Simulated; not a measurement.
## Input and output of a self-consistent single point for CaClF (P4/nmm, 6 atoms in the cell) (unnamed code)

Method of the run: LDA (PW92), default PAW files made with PBE (plane waves; the unnamed code).

Input:

Unnamed-code input:
```yaml
# CaClF
crystal:
  lattice:
    - [3.870655, 0.000000, 0.000000]
    - [0.000000, 3.870655, 0.000000]
    - [0.000000, 0.000000, 6.832356]
  atoms:
    - { symbol: Ca, position: [0.000000, 0.500000, 0.804830] }
    - { symbol: Ca, position: [0.500000, 0.000000, 0.195170] }
    - { symbol: Cl, position: [0.500000, 0.000000, 0.645100] }
    - { symbol: Cl, position: [0.000000, 0.500000, 0.354900] }
    - { symbol: F, position: [0.500000, 0.500000, 0.000000] }
    - { symbol: F, position: [0.000000, 0.000000, 0.000000] }
basis:
  ecutwfc: 420.0 eV
kpoints:
  mp_grid: { grid: [7, 7, 4] }
hamiltonian:
  xc: lda
  pseudopotentials: { kind: paw }
scf:
  occupations: { method: fermi_dirac, width: 0.05 eV }
output:
  forces: true
  eigenvalues: true
  stress: true
```

Log, with long lists cut:

```
WARN dft: RAYON_NUM_THREADS=1 ignored (pool sized by the plan → 1); use --threads N
Pseudopotentials: kind: paw
Pseudopotential: Ca, paw, valence charge 10
Pseudopotential: Cl, paw, valence charge 7
Pseudopotential: F, paw, valence charge 7
Crystal: 6 atoms, lattice volume = 102.362 Å³
Basis set: ecut = 420 eV, 2015 PW (Γ)
Bands: 30, of which v1, the nominal top of the filled ones, is band 24 counted from 1 (23 counted from 0)
Symmetry: 16 space group operations
Space group: P4/nmm (ITA 129), of the structure as read, at distance tolerance 4.7e-5 Å
k-points: 30 of 196
PAW frozen core: Ca, regenerated for the run's functional, and the local potential with it
PAW frozen core: Cl, regenerated for the run's functional, and the local potential with it
PAW frozen core: F, regenerated for the run's functional, and the local potential with it
Initial density: superposition of atomic densities (neutral atoms: chi_scale 0, normalization atom), corrected by the library's trained network
Initial wavefunctions: pseudopotential atomic-orbital guess
Eigensolver: davidson
Functional: x = slater, c = lda
SCF iter   1: F=—  HF=-7234.945443 eV  |F-HF|=—  |Δ(HF+E_count)|=         —  Δρ=1.40e-2  dr2=1.55e-1  ethr=1.77e-3  ⟨swp⟩=8.3  Hψ=4721  notcnv=0
all-band conjugate gradients solve this SCF's bands
preconditioner: auto → Resta (q_TF=auto, 2.405 Å⁻¹)
SCF iter   2: F=—  HF=-7234.902481 eV  |F-HF|=—  |Δ(HF+E_count)|=   4.30e-2  Δρ=4.86e-3  dr2=1.37e-2  ethr=3.23e-4  ⟨swp⟩=2.1  Hψ=1928  notcnv=0  defer=41
SCF iter   3: F=—  HF=-7234.899171 eV  |F-HF|=—  |Δ(HF+E_count)|=   3.31e-3  Δρ=2.13e-3  dr2=3.28e-3  ethr=2.85e-5  ⟨swp⟩=2.0  Hψ=1312  notcnv=0  defer=44
SCF iter   4: F=—  HF=-7234.898375 eV  |F-HF|=—  |Δ(HF+E_count)|=   7.96e-4  Δρ=3.78e-4  dr2=7.79e-5  ethr=6.84e-6  ⟨swp⟩=2.6  Hψ=1544  notcnv=0  defer=44
SCF iter   5: F=—  HF=-7234.898379 eV  |F-HF|=—  |Δ(HF+E_count)|=   3.94e-6  Δρ=5.86e-5  dr2=2.01e-6  ethr=1.62e-7  ⟨swp⟩=1.1  Hψ=872  notcnv=0  defer=44
SCF iter   6: F=-7234.898380 eV  HF=-7234.898380 eV  |F-HF|=2.76e-8  |Δ(HF+E_count)|=   1.18e-6  Δρ=1.09e-5  dr2=8.16e-8  ethr=2.08e-10  ⟨swp⟩=7.4  Hψ=4718  notcnv=0
SCF 1 converged in 6 iterations: F = -7234.898380 eV  dr2 = 8.16e-8
SCF converged after 6 iterations
Free energy (F): -7234.898380 eV
Harris-Foulkes:  -7234.898380 eV  (|F-HF|=2.76e-8)
Internal energy: -7234.898380 eV  (E = F + TS)
E sigma→0 (E₀):  -7234.898380 eV
Fermi energy:    7.347842 eV
--- Per-component energies (eV) ---
  E_band       = -337.510859
  E_kinetic    = 1288.730295
  E_local      = -3242.475297  (includes V_loc(G=0)·N_el)
  E_nonlocal   = 344.931450
  E_hartree    = 1160.869419
  E_xc         = -640.898145
  E_vxc        = -788.328717  (∫ρ·V_xc dr)
  E_paw        = -3257.817499  (= ΣΔE_a)
  E_vpaw       = -262.106003  (= ΣTr[D̂ρ^β])
  E_aug_tail   = 0.004216  (compensation charges beyond the density's cutoff)
  E_ewald      = -2889.416637
  E_core_change = 1.173818  (= ΣΔE_core)
  E_smearing   = -0.000000  (= −TS)
  E_closure    = -0.000000  (closes the sum)
  Σ components = -7234.898380   (vs F -7234.898380, Δ=0.00e0)
--- Forces (eV/Å), atoms counted from 1 ---
  atom   1  Ca     0.00000000     0.00000000     0.27074863
  atom   2  Ca     0.00000000     0.00000000    -0.27074863
  atom   3  Cl     0.00000000     0.00000000     0.02735089
  atom   4  Cl     0.00000000     0.00000000    -0.02735089
  atom   5  F      0.00000000     0.00000000     0.00000000
  atom   6  F      0.00000000     0.00000000    -0.00000000
  max |Σ_I F_I| component: 0.00e0 eV/Å
--- Stress (GPa, compression-positive) ---
       -4.960917       0.000000       0.000000
        0.000000      -4.960917       0.000000
        0.000000       0.000000      -4.767125
  P = ⅓ Tr σ = -4.8963 GPa (-48.963 kbar)
  The stress holds the Pulay correction. Without it, at fixed plane waves, as pw.x and ABINIT print it: P = -5.2253 GPa
--- Band table (eV; the first three rows and the last of 30) ---
  k-point 0: bands = ["-32.9697", "-32.9431", "-16.9059", "-16.0068", "-14.2247", "-14.2247", "-14.1804", "-14.1611", "-14.1611", "-13.7852", "-8.4145", "-7.8014", "0.9508", "0.9508", "0.9603", "1.5694", "2.5170", "2.5170", "2.8501", "3.4678", [...]
  k-point 1: bands = ["-32.9694", "-32.9434", "-16.9059", "-16.0068", "-14.2238", "-14.2238", "-14.1947", "-14.1620", "-14.1620", "-13.7691", "-8.4327", "-7.7795", "0.8809", "0.9498", "0.9498", "1.5674", "2.4919", "2.4919", "3.0659", "3.5171", [...]
  k-point 2: bands = ["-32.9692", "-32.9436", "-16.9058", "-16.0068", "-14.2229", "-14.2229", "-14.2079", "-14.1629", "-14.1629", "-13.7540", "-8.4499", "-7.7587", "0.8083", "0.9490", "0.9490", "1.5656", "2.4687", "2.4687", "3.4239", "3.5660", [...]
  k-point 29: bands = ["-32.9395", "-32.9382", "-16.7425", "-16.7043", "-14.2732", "-14.2573", "-14.2325", "-14.2217", "-13.7117", "-13.6942", "-7.9220", "-7.8883", "0.4835", "0.5776", "1.5035", "1.5118", "2.5123", "2.5429", "2.5734", "2.6902", [...]
```

The run converged in 6 iterations.

The starting cell comes from a database of computed structures (which also holds hypothetical and non-ambient phases and stackings), without a prior relaxation at this level. Its lattice was rescaled by a random factor within 2.5 % of one. With a pressure of about -5 GPa the cell is away from its equilibrium volume at this level. The unnamed code's pressure includes its estimate of the finite-basis (Pulay) stress.
